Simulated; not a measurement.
## Re: response to strain

Start from Re in the hcp (Mg type) structure (space group P6_3/mmc, No. 194; a = 2.7519 Å, c = 4.4401 Å; relaxed with 0.1 eV smearing). Axes: x lies along a and z along c of the hexagonal cell.

Strains are applied to the cell and any free atomic positions relax; under biaxial strain the out-of-plane vector relaxes too.

Level of theory: PBEsol/PAW, scalar-relativistic without spin-orbit coupling.

Candidates:
(a) biaxial strain +0.50 %, plane normal [001], relaxed out of plane
(b) biaxial strain +2.00 %, plane normal [001], relaxed out of plane
(c) biaxial strain −3.00 %, plane normal [001], relaxed out of plane
(d) biaxial strain −1.50 %, plane normal [001], relaxed out of plane

**Question.** Order them by out-of-plane strain, highest first.

**Answer.** (c) biaxial strain −3.00 %, plane normal [001], relaxed out of plane (+1.97 %), (d) biaxial strain −1.50 %, plane normal [001], relaxed out of plane (+0.99 %), (a) biaxial strain +0.50 %, plane normal [001], relaxed out of plane (-0.34 %), (b) biaxial strain +2.00 %, plane normal [001], relaxed out of plane (-1.39 %)

Whether these cells are dynamically stable was not tested. The final runs are not spin-polarised.
